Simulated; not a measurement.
ZnTe (F-43m), r2SCAN with spin-orbit coupling, rigid bands: Condition of this run: hydrostatic pressure 10 GPa (the target of the relaxation). band gap 1.95 eV, N_c = 3.84e19 cm⁻³ and N_v = 1.26e19 cm⁻³ at 300 K, conductivity masses of 0.348 mₑ (electrons) and 0.383 mₑ (holes). Take k_BT = 0.02585 eV.

Q: Find the intrinsic carrier density and the intrinsic Fermi level.

A: n_i = √(N_c N_v) exp(−E_g/2k_BT) = 2.20e19 × exp(−37.71) = 9.2e2 cm⁻³. The level lies (k_BT/2) ln(N_v/N_c) = -14 meV from mid-gap (positive towards the conduction band). Each 0.1 eV added to the gap lowers n_i by a factor of 6.9.

Q: What built-in voltage has an abrupt junction with N_A = 1e16 and N_D = 1e18 cm⁻³, all dopants ionised?

A: V_bi = E_g/e − (k_BT/e) ln(N_c N_v/(N_A N_D)) = 1.95 − 0.02585 × 10.79 = 1.67 V. It follows the computed gap one for one.

Q: What thermal injection velocity √(2k_BT/πm) limits a ballistic channel?

A: 9.12e6 cm/s for electrons and 8.69e6 cm/s for holes, a ratio of √(m_h/m_e) = 1.05, for dilute carriers.

Rigid, parabolic bands with the computed gap; masses take one relaxation time for all states.
